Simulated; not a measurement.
# Short convergence ladders for CaPt2 (Fd-3m, 6 atoms in the cell)

```
CaPt2
1.0
    0.00000     3.81133     3.81133
    3.81133     0.00000     3.81133
    3.81133     3.81133     0.00000
Ca Pt
2 4
Cartesian
  0.00000   0.00000   0.00000
  1.90567   1.90567   1.90567
  4.76417   2.85850   2.85850
  2.85850   2.85850   4.76417
  2.85850   4.76417   2.85850
  4.76417   4.76417   4.76417
```

Base method: LDA (PW92), default PAW files made with PBE (plane waves).

Base settings: basis.ecutwfc = 420 eV; kpoints.mp_grid.grid = 8 8 8; hamiltonian.xc = lda; hamiltonian.pseudopotentials = {kind: paw} (the program's default PAW files); scf.occupations.method = gaussian; scf.occupations.width = 0.1 eV.

Core times come from one kind of shared machine, to one figure; runs under 30 s give none.

**Zone-centre phonons against the cutoff**

In this ladder: phonons.method = dfpt.

The mesh stays at the base's, so the ladder's end is converged at best in this setting alone.

Frequencies are those of the unrelaxed cell, without the LO-TO term of polar crystals.

Only quantities that move along the ladder and can be compared are tabulated.

| basis.ecutwfc | highest zone-centre frequency (cm⁻¹) | lowest optical frequency (cm⁻¹) | core time / last (rough) |
|---|---|---|---|
| 210 eV | 229.5 | 59.5 | 0.2 |
| 295 eV | 224.8 | 72.4 | 0.3 |
| 355 eV | 218.4 | 73.0 | 0.3 |
| 420 eV | 218.3 | 73.0 | 0.7 |
| 505 eV | 218.2 | 73.0 | 1 |

Coarsest basis.ecutwfc that holds the highest zone-centre frequency within 1 cm⁻¹ of the last step, with all finer ones: 355 eV, at about 0.3 of the last step's time; the step before is off by 6.7 cm⁻¹.

Coarsest basis.ecutwfc that holds the lowest optical frequency within 10 cm⁻¹ of the last step, with all finer ones: 295 eV, at about 0.3 of the last step's time; the step before is off by 13 cm⁻¹.

**Zone-centre phonons against the mesh**

In this ladder: phonons.method = dfpt.

Frequencies are those of the unrelaxed cell, without the LO-TO term of polar crystals.

Only quantities that move along the ladder and can be compared are tabulated.

```csv
kpoints.mp_grid.grid,highest zone-centre frequency (cm⁻¹),lowest optical frequency (cm⁻¹),core time / last (rough)
2 2 2,222.4,97.0,–
4 4 4,219.1,89.0,0.3
6 6 6,219.4,63.7,0.7
7 7 7,218.4,68.6,1
```

Coarsest kpoints.mp_grid.grid that holds the lowest optical frequency within 10 cm⁻¹ of the last step, with all finer ones: 6 6 6; the step before is off by 20 cm⁻¹.

Coarsest kpoints.mp_grid.grid that holds the highest zone-centre frequency within 2 cm⁻¹ of the last step, with all finer ones: 4 4 4, at about 0.3 of the last step's time; the step before is off by 4.0 cm⁻¹.

On the base run: the starting cell comes from a database of computed structures (which also holds hypothetical and non-ambient phases and stackings), without a prior relaxation at this level. Its lattice was rescaled by up to half a per cent. Spin polarisation is off. In the base run, with a pressure of about -5 GPa the cell is away from its equilibrium volume at this level.

Keys are those of the program.
